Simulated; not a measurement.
**Mo, response to strain**

Base system: Mo in the bcc (W type) structure (space group Im-3m, No. 229; relaxed with 0.1 eV smearing).

```
CELL_PARAMETERS angstrom
     -1.56498     1.56498     1.56498
      1.56498    -1.56498     1.56498
      1.56498     1.56498    -1.56498
ATOMIC_POSITIONS crystal
  Mo 0.00000 0.00000 0.00000
```

Cartesian axes are those of the cell as printed.

Strains are applied to the cell and any free atomic positions relax.

Method: PBEsol (PAW, no SOC).

Candidates:
(a) uniaxial strain ε_zz = +2.50 %
(b) uniaxial strain ε_zz = −1.00 %
(c) uniaxial strain ε_zz = +2.00 %

Notes on the quantities. energy relative to the base: free energy F.

**Question.** Order them by energy relative to the base, lowest first.

**Answer.** (b) uniaxial strain ε_zz = −1.00 % (+2.4 meV/atom), (c) uniaxial strain ε_zz = +2.00 % (+9.0 meV/atom), (a) uniaxial strain ε_zz = +2.50 % (+14 meV/atom)

No phonon test of stability was made. All final runs are without spin polarisation.
